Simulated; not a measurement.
A geometry from early in the relaxation of the (111) (indexed on the two-atom tetragonal cell) surface of TiAl in its 1x1 cell (cut with top plane Al, bottom plane Ti), outermost plane spacing 0.90 Å in the ideal cut.

```
CELL_PARAMETERS angstrom
      3.99585     0.00000     0.00000
      1.99793     4.53140     0.00000
      0.00000     0.00000    26.00000
ATOMIC_POSITIONS crystal
  Ti 0.70140 0.59720 0.31033
  Al 0.40280 0.19440 0.34482
  Ti 0.10420 0.79160 0.37930
  Al 0.80560 0.38880 0.41379
  Ti 0.50700 0.98600 0.44827
  Al 0.20840 0.58320 0.48276
  Ti 0.90980 0.18040 0.51724
  Al 0.61120 0.77760 0.55173
  Ti 0.31260 0.37480 0.58621
  Al 0.01400 0.97199 0.62070
  Ti 0.71540 0.56919 0.65518
  Al 0.41680 0.16639 0.68967
```

Model: 12-atom slab, Al6Ti6, 9.9 Å thick at the start (thin: gaps and levels are the slab's own), 10x8x1 mesh, Fermi-Dirac 0.1 eV, dipole correction, one frame; held to the part of the start's symmetry that mesh and held atoms allow; no spin, no spin-orbit, no U.

Problem. Which of the free atoms feel forces over three tenths of the largest in PBE, and what are they?

Solution. 

```tsv
atom	Fx (eV/Å)	Fy	Fz
Ti1	0.00	-0.07	0.89
Al12	0.00	-0.01	-0.50
Al2	0.00	0.18	-0.40
Ti3	0.00	-0.17	-0.39
Al4	0.00	0.06	-0.28
```
